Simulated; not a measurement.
Consider a 32-atom cell of (Si,Sn) started in the diamond structure, site fractions Si 0.625, Sn 0.375, short-range order +0.40 among the nearest mixed sites of the first mixed sublattice (0 is random, a negative value favours unlike neighbours), space group C2 at the end. Its start:

```
CELL_PARAMETERS angstrom
     -6.25154     6.24918     5.93173
      6.25364    -6.24842     5.93314
      5.53757     5.53498    -5.93160
ATOMIC_POSITIONS crystal
  Sn 0.95939 0.19684 0.74119
  Si 0.98087 0.54046 0.49487
  Si 0.99653 0.75088 0.24597
  Si 0.25275 0.99996 0.74971
  Si 0.01130 0.97617 0.98345
  Sn 0.23007 0.20015 0.49804
  Sn 0.20864 0.50119 0.26761
  Sn 0.44307 0.74364 0.75549
  Si 0.23533 0.78845 0.01118
  Si 0.49426 0.01228 0.50503
  Si 0.53434 0.24042 0.25370
  Si 0.78607 0.49915 0.75261
  Sn 0.50125 0.46459 0.02412
  Si 0.77455 0.73445 0.50539
  Sn 0.70501 0.94663 0.24023
  Si 0.74380 0.26194 0.99064
  Sn 0.24847 0.54175 0.97963
  Si 0.21088 0.77049 0.75589
  Si 0.25163 0.96496 0.49838
  Si 0.50982 0.21661 0.99754
  Sn 0.28596 0.24824 0.22740
  Sn 0.55145 0.52120 0.75416
  Sn 0.55279 0.79050 0.50867
  Sn 0.80418 0.04666 0.01147
  Si 0.48914 0.00642 0.26013
  Si 0.73787 0.25590 0.74530
  Si 0.75101 0.49769 0.50103
  Si 0.00004 0.75457 0.00525
  Si 0.77446 0.73881 0.26702
  Si 0.01544 0.97549 0.74478
  Sn 0.00774 0.30837 0.49532
  Si 0.96294 0.51544 0.23937
```

The mixing enthalpy is taken against the end members in the diamond type, relaxed in the same cell and mesh.

Values marked by level come from PBE (plane waves to 420 eV, PAW); PBE with spin-orbit coupling (plane waves to 420 eV, PAW). Geometries and values that name no level are of the first. Values not marked SOC have no spin–orbit coupling. Its k-point mesh 3×3×3, Fermi–Dirac width 0.01 eV.

```csv
end member,weight,volume per atom (Å³),PBE gap (eV)
Si,0.625,20.46,0.61
Sn,0.375,36.76,0.00
```

Q: Predict the alloy's volume, bond lengths, mixing enthalpy and gap.

A: The volume per atom comes out as 25.39 Å³ and the Si–Si bonds (within 1.22 times the sum of covalent radii) is 2.416 Å on average, from 2.359 to 2.502 (31). The Si–Sn bonds (within 1.22 times the sum of covalent radii) comes out as 2.616 Å on average, from 2.583 to 2.657 (18). The Sn–Sn bonds (within 1.22 times the sum of covalent radii) is 2.791 Å on average, from 2.753 to 2.821 (15) and the mixing enthalpy per site of the mixed sublattice comes out as 132 meV. The departure of the mean lattice parameter from Vegard's line is -0.6 %. The PBE gap over the mesh and listed points off it is closed or nearly so and the PBE+SOC gap over the mesh and listed points off it is closed or nearly so.
